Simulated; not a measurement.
Response to strain in Lu

Take Lu in the hcp (Mg type) structure (space group P6_3/mmc, No. 194; a = 3.443 Å, c = 5.367 Å; relaxed with 0.1 eV smearing) as the base.

Strains are applied to the cell and any free atomic positions relax.

Computed with an electronic-structure code, PBEsol, PAW, cutoff 420 eV, without spin-orbit coupling.

Notes on the quantities. energy relative to the base: free energy F; pressure: mean of the normal stresses, compression positive.

```tsv
case	energy relative to the base	pressure	shortest interatomic distance
base	0 meV/atom	0.0 GPa	3.340 Å
isotropic strain −3.00 %	+37 meV/atom	5.3 GPa	3.239 Å
isotropic strain −2.50 %	+25 meV/atom	4.3 GPa	3.256 Å
isotropic strain −1.50 %	+8.9 meV/atom	2.4 GPa	3.289 Å
isotropic strain −0.50 %	+1.0 meV/atom	0.8 GPa	3.323 Å
isotropic strain +0.50 %	+0.9 meV/atom	-0.7 GPa	3.356 Å
isotropic strain +1.00 %	?	?	3.373 Å
isotropic strain +1.50 %	+8.3 meV/atom	-2.0 GPa	3.390 Å
isotropic strain +2.00 %	+15 meV/atom	-2.7 GPa	3.406 Å
isotropic strain +3.00 %	+32 meV/atom	-3.8 GPa	3.440 Å
```

Problem. Some entries are withheld; estimate them.

Solution. 
- isotropic strain +1.00 %, energy relative to the base: +3.7 meV/atom
- isotropic strain +1.00 %, pressure: -1.4 GPa

No phonon test of stability was made.
